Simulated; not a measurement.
Band offset of GaP/InP (001) on GaP by the potential line-up, from a (001) superlattice of 6 double layers of GaP and 6 of InP (both in the zinc blende type), in-plane lattice that of GaP strained by -3 %; the cell holds Ga6P12In6. Offsets are the edge of InP less that of GaP.

Levels used, each named beside its values: PBE (plane waves to 420 eV, PAW); HSE06 (plane waves to 420 eV, PAW); HSE06 with spin-orbit coupling (plane waves to 420 eV, PAW). Geometries and values that name no level are of the first. Values not marked SOC have no spin–orbit coupling; PBE gaps are too small against experiment. Its k-point mesh 6×6×1, Fermi–Dirac width 0.01 eV. HSE06 ran on meshes of its own (5×5×1, 5×5×4, 5×5×3); its edges and gaps are taken over the mesh and over extra points off it, mostly where PBE has its edges.

```
quantity (eV)                                          GaP    InP
---------------------------------------------------  -----  -----
valence edge over the bulk's mean potential (HSE06)  3.369  4.408
conduction edge over the same (HSE06)                5.352  5.500
```

The bulk edges are those of cells held to the superlattice's in-plane lattice and relaxed along [001], so InP is strongly compressed in the plane and its edges aren't those of unstrained InP.

In the superlattice the mean electrostatic potential energy in InP lies -0.563 eV against that in GaP (PBE).

Problem. Work out the offsets and the type of alignment.

Solution. Valence: 4.408 − (3.369) + (-0.563) = +0.48 eV. Conduction: 5.500 − (5.352) + (-0.563) = -0.42 eV. The junction is type I (straddling).
